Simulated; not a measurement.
## Several settings converged on Sb (P2_1/m, 2 atoms in the cell)

```xyz
2
Lattice="3.1130 0.0000 0.0000 0.0000 4.3345 0.0000 -0.0388 0.0000 4.3926" Properties=species:S:1:pos:R:3 pbc="T T T"
Sb     3.0481     3.2509     3.3333
Sb     0.0261     1.0836     1.0594
```

Base method: LDA (PW92), default PAW files made with PBE (plane waves).

Base settings: basis.ecutwfc = 420 eV; kpoints.mp_grid.grid = 11 8 8; hamiltonian.xc = lda; hamiltonian.pseudopotentials = {kind: paw} (the program's default PAW files); scf.occupations.method = fermi_dirac; scf.occupations.width = 0.1 eV.

The count of work is k-points × plane waves × bands × iterations; it is no time. Core times come from one kind of shared machine, to one figure; runs under 30 s give none.

**Zone-centre phonons against the cutoff**

In this ladder: phonons.method = dfpt.

The mesh stays at the base's, so the ladder's end is converged at best in this setting alone.

Frequencies are those of the unrelaxed cell, without the LO-TO term of polar crystals.

Only quantities that move along the ladder and can be compared are tabulated.

| basis.ecutwfc | highest zone-centre frequency (cm⁻¹) | core time / last (rough) |
|---|---|---|
| 210 eV | 97.5 | 0.2 |
| 250 eV | 81.9 | 0.3 |
| 295 eV | 74.1 | 0.4 |
| 355 eV | 71.5 | 0.5 |
| 420 eV | 71.6 | 0.6 |
| 505 eV | 71.5 | 0.7 |
| 630 eV | 71.5 | 1 |

Coarsest basis.ecutwfc that holds the highest zone-centre frequency within 2 cm⁻¹ of the last step, with all finer ones: 355 eV; the step before is off by 2.6 cm⁻¹.

**The force threshold of a relaxation**

On Sb (P2_1/m, 2 atoms in the cell): one atom moved by 0.15 angstrom.

In this ladder: relax = atoms.

The mesh stays at the base's, so the ladder's end is converged at best in this setting alone.

Only quantities that move along the ladder and can be compared are tabulated.

```tsv
relax.f_tol	free energy less the last step's (meV/atom)	largest force left (eV/Å)	relaxation steps	core time / last (rough)
0.2 eV/Å	4.45	0.1370	2	–
0.1 eV/Å	0.01	0.0063	3	0.6
0.05 eV/Å	0.01	0.0063	3	0.6
0.03 eV/Å	0.01	0.0063	4	0.7
0.02 eV/Å	0.01	0.0063	4	0.7
0.01 eV/Å	0.01	0.0063	4	0.7
0.005 eV/Å	0.00	0.0003	5	0.8
0.002 eV/Å	0.00	0.0002	5	0.9
0.001 eV/Å	0.00	0.0001	6	1
```

Coarsest relax.f_tol that holds the free energy within 1 meV/atom of the last step, with all finer ones: 0.1 eV/Å; the step before is off by 4.4 meV/atom.

Coarsest relax.f_tol that holds the largest force left within 0.02 eV/Å of the last step, with all finer ones: 0.1 eV/Å; the step before is off by 0.14 eV/Å.

**The size of a vacancy's supercell**

On Sb (P2_1/m, 4 atoms in the cell), and larger cells.

Steps: 2 x 1 x 1 supercell, one Sb atom taken out, nothing relaxed; 2 x 2 x 1 supercell, one Sb atom taken out, nothing relaxed; and so on, with the mesh thinned in proportion. The largest cell, of 16 atoms, is still small for a vacancy, so the last step is a reference for this ladder only and not a converged vacancy energy.

Only quantities that move along the ladder and can be compared are tabulated.

| atoms | unrelaxed vacancy energy (eV) | count of work / last | core time / last (rough) |
|---|---|---|---|
| 4 | 2.082 | 0.22 | 0.3 |
| 8 | 1.644 | 0.47 | 0.5 |
| 16 | 1.594 | 1.0 | 1 |

Smallest size that holds the unrelaxed vacancy energy within 0.1 eV of the last step, with all finer ones: 8; the step before is off by 0.49 eV.

On the base run: the starting cell comes from a database of computed structures (which also holds hypothetical and non-ambient phases and stackings), without a prior relaxation at this level. Its lattice was rescaled by up to half a per cent.

Keys are those of the program.
